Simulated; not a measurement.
Here is the system:

```
CELL_PARAMETERS angstrom
      4.03414     0.00000     0.00000
      0.00000     4.03414     0.00000
      0.00000     0.00000     4.03414
ATOMIC_POSITIONS crystal
  K  0.00000 0.00000 0.00000
  Nb 0.50000 0.50000 0.50000
  O  0.00000 0.50000 0.50000
  O  0.50000 0.50000 0.00000
  O  0.50000 0.00000 0.50000
```

No spin polarisation.

Computed with PBE, scalar-relativistic without spin-orbit coupling. k-mesh 8×8×8 (Γ-centred); smearing 0.05 eV (Fermi–Dirac).

What gap character does the calculation give?

Indirect, R → Γ.

Predict the smallest direct gap.

2.17 eV.

Load acts through the strain it causes; cell and atoms are relaxed under it. No phonon test of stability was made. The cell was made from KNbO₃ in the cubic perovskite structure (space group Pm-3m, No. 221) by this change: pressure −1 GPa. Many cubic perovskites are stable only at high temperature; tilts and polar distortions were not tested. This is not the structure that KNbO3 has at room temperature and ambient pressure.
